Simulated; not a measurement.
# Effect of biaxial strain +1.67 %, plane normal [111], relaxed out of plane on BeS

Take BeS in the zinc blende structure (space group F-43m, No. 216; a = 4.876 Å) as the base. Axes: x, y, z lie along the cube axes.

Perturbation: biaxial strain +1.67 %, plane normal [111], relaxed out of plane (Cartesian); in-plane vectors clamped, the third vector and the atoms free.

All numbers come from DFT with PBE, PAW potentials and a 420 eV plane-wave cutoff, scalar-relativistic without spin-orbit coupling. Γ-centred 12×12×12 mesh, Fermi–Dirac width 0.05 eV.

The volume per atom rises by 0.40 Å³, from 14.49 Å³ to 14.89 Å³ and the space group goes from F-43m (No. 216) to R3m (No. 160). The shortest interatomic distance hardly moves (211.1 pm against 211.0 pm) and the energy increases by 5.5 meV/atom. The pressure (mean of the normal stresses, compression positive) goes from zero to -23.6 kbar and the band gap drops by 0.05 eV (3.15 eV → 3.10 eV). The gap character comes out as indirect, Γ → F and the smallest direct gap falls by 0.30 eV (5.61 eV → 5.31 eV). The hole mass comes out as 0.21 mₑ out of plane, 1.2 mₑ in plane (at Γ) and the valence-band top at Γ (three highest levels, from the VBM) goes from 0.00, 0.00, 0.00 eV to 0.00, -0.14, -0.14 eV. The out-of-plane strain amounts to -0.61 % and the ratio −ε⊥/ε∥ amounts to 0.37. The mean in-plane stress (compression positive) comes out as -3.5 GPa.

Cost of the whole job for the changed cell (relaxation, final SCF and bands): very roughly 30 core-seconds.

Effective masses come from finite differences of ±0.01 Å⁻¹. Whether these cells are dynamically stable was not tested. Labels are those of the standard path for the cell's own space group.
